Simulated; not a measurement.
## SnS2: tensor shear ε_xy = +2.34 %

The reference is SnS₂ in the CdI2 type structure (space group P-3m1, No. 164; a = 3.6695 Å, c = 5.8076 Å; layered, stacked along the Cartesian z axis). Axes: x lies along a and z along c of the hexagonal cell.

Now apply this change: a pure shear with ε_xy = ε_yx = 0.0234, atoms relaxed at fixed cell.

All numbers come from PBE-D3(BJ) (PAW; 420 eV plane waves; no spin-orbit coupling), earlier PAW set. k-mesh 10×10×6 (Γ-centred); smearing 0.05 eV (Fermi–Dirac).

The space group becomes P-1 (No. 2) (base: P-3m1 (No. 164)) and the energy goes up by 7.2 meV/atom. The pressure (mean of the normal stresses, compression positive) goes from zero to 0.08 GPa and the band gap falls by 0.17 eV to 1.10 eV (an upper bound: an edge found on the path is not a true extremum; the changed cell). The stress (xx, yy, zz, yz, xz, xy; compression positive) is (0.02, 0.26, -0.03, 0.00, 0.06, -2.18) GPa.

The cells carry an imposed strain or load. Stability against distortions was not tested.
